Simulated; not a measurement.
Start of a relaxation of a free linear chain of Ni atoms:

```xyz
2
Lattice="11.0000 0.0000 0.0000 0.0000 11.0000 0.0000 0.0000 0.0000 4.4000" Properties=species:S:1:pos:R:3 pbc="T T T"
Ni     5.5000     5.5000     0.0000
Ni     5.5000     5.5000     2.2000
```
Starting moments (μB, in the order of the record's atoms Ni Ni): 1.0 1.0.

Level of theory: PBE (plane waves to 420 eV, PAW). Mesh 1×1×70. Collinear spin, started with parallel moments. One-dimensional cell, images about 11 Å apart. A hypothetical model. No Hubbard term is applied. Fermi–Dirac width 0.02 eV. The period is free. Symmetry keeps the atoms evenly spaced on a straight line, so buckling into a zigzag or pairing is not tested.

### Question
What does it relax into, and how much energy is released?

### Answer
The free energy falls by 0.004 eV a period.

```xyz
2
Lattice="11.0000 0.0000 0.0000 0.0000 11.0000 0.0000 0.0000 0.0000 4.3519" Properties=species:S:1:pos:R:3 pbc="T T T"
Ni     5.5000     5.5000     0.0000
Ni     5.5000     5.5000     2.1759
```
